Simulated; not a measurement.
TlBr: alloy series

Take TlBr in the CsCl type structure (space group Pm-3m, No. 221; a = 4.053 Å) as the base.

The other end (x = 1) is SbBr in the CsCl type structure (space group Pm-3m, No. 221; a hypothetical phase, not in the database extracts checked): 27.03 Å³/atom, gap zero; this end may not be an ambient phase.

Sb replaces a fraction x of Tl; each row is one arrangement (x, atoms in the cell, starting space group or random), with cell and positions relaxed within its starting symmetry.

Calculations: PBE, spin-orbit coupling left out, earlier PAW set.

Notes on the quantities. mixing energy: to 0.01 eV only: unlike meshes or grids; against SbBr held in the cubic CsCl structure, a hypothetical end, so negative values do not show that the alloy is stable against other phases.

| variant | volume per atom | mixing energy |
|---|---|---|
| base | 33.29 Å³ | – |
| x(Sb) = 0.5, 8 atoms, R-3m | 35.04 Å³ | -0.15 eV/atom |
| x(Sb) = 0.5, 8 atoms, Pmma | 40.20 Å³ | [?] |
| x(Sb) = 0.667, 6 atoms, P-3m1 | 34.31 Å³ | -0.22 eV/atom |
| x(Sb) = 0.75, 8 atoms, I4/mmm | 35.24 Å³ | [?] |
| x(Sb) = 0.75, 8 atoms, P4/mmm | 31.03 Å³ | [?] |

Q: Some entries are withheld; estimate them.

A: 
- x(Sb) = 0.5, 8 atoms, Pmma, mixing energy: -0.14 eV/atom
- x(Sb) = 0.75, 8 atoms, I4/mmm, mixing energy: -0.18 eV/atom
- x(Sb) = 0.75, 8 atoms, P4/mmm, mixing energy: -0.04 eV/atom

Each cell is one ordered arrangement of few atoms, which overstates ordering effects compared with a random alloy. With Sb and Tl present, leaving out spin-orbit coupling can change the band edges. Whether these cells are dynamically stable was not tested. All final runs are without spin polarisation. Under x(Sb) = 0.5, 8 atoms, Pmma the cell changed shape so far that it is another structure. In all the other mixed cells, too, Sb atoms moved well off their CsCl-type sites (least in P4/mmm), a freedom that the cubic SbBr end does not have. The zero or small gap of TlSbBr2 can change with the level of theory.
